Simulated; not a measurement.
Consider NaI in the rock salt structure (space group Fm-3m, No. 225; a = 6.5281 Å). Axes: x, y, z lie along the cube axes.

Method: PBE, PAW, 420 eV (no SOC).

For the base:

| Property | Result |
|---|---|
| Valley order | Γ 3.58 eV; X along ⟨100⟩ 4.48 eV |
| Valence-band top at Γ | 0.00, 0.00, 0.00 eV |

It is then changed as follows: tensor shear ε_xy = +2.00 % (engineering shear γ = 0.0400), atoms relaxed at fixed cell.

Question: What happens to the valley order?

Answer: The valley order (the lowest conduction-band minima on the path, energy above the VBM, named in the base's zone) becomes Γ 3.48 eV; X along [001] 4.37 eV; X along [100] 4.39 eV; L along [1-11] 4.95 eV (base: Γ 3.58 eV; X along ⟨100⟩ 4.48 eV).

Question: Estimate the effect on the valence-band top at Γ.

Answer: The valence-band top at Γ (three highest levels, from the VBM) changes from 0.00, 0.00, 0.00 eV to 0.00, -0.09, -0.17 eV.

Question: Estimate the effect on the energy relative to the base.

Answer: The energy grows by 1.2 meV/atom.

Spin-orbit coupling, missing from the scalar runs, can matter with I. The levels and masses belong to the bands next to the band gap. The cells carry an imposed strain or load. No phonon test of stability was made.
